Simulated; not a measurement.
H on the 1x1 (110) surface of IrAl (cut with top plane Al + Ir), one in a 1x1 cell, started at the site 'top Al'

Host crystal: IrAl, a metal or without a clear band gap (PBE).

Level of theory: PBE (plane waves to 420 eV, PAW).

Slab: 9 atoms, 6.6 Å thick at the start under the adsorbate (thin: gaps and levels are the slab's own); k 10x8x1, smearing 0.1 eV, dipole-corrected; 4 atoms held, the rest relaxed; held to the start's symmetry, so lower structures may exist; no spin, no spin-orbit, no U, no dispersion correction. At the end it is bonded to Al. In PBE this state lies 1.58 eV over the lowest of the starts that converged ('hollow Al-Al-Ir').

adsorption energy against ½ H2(g): 0.94 eV
work function of the top face: 6.10 eV
change of the work function: 1.06 eV
change of the step from the bottom to the top vacuum level, against the clean slab: 1.04 eV
energy released by relaxation: 0.090 eV
height of the binding atom over the mean of the host atoms within 0.3 Å of the top one: 1.633 Å
nearest host atoms of the binding atom: Al at 1.63 Å, Ir at 3.29 Å, Ir at 4.26 Å
largest move of a host atom: 0.10 Å
caution: the clean host was not checked against rearrangement in a larger or rattled cell
cost: very roughly 3 core-minutes

A negative adsorption energy means that the adsorbate is more stable on the surface than in its reference.
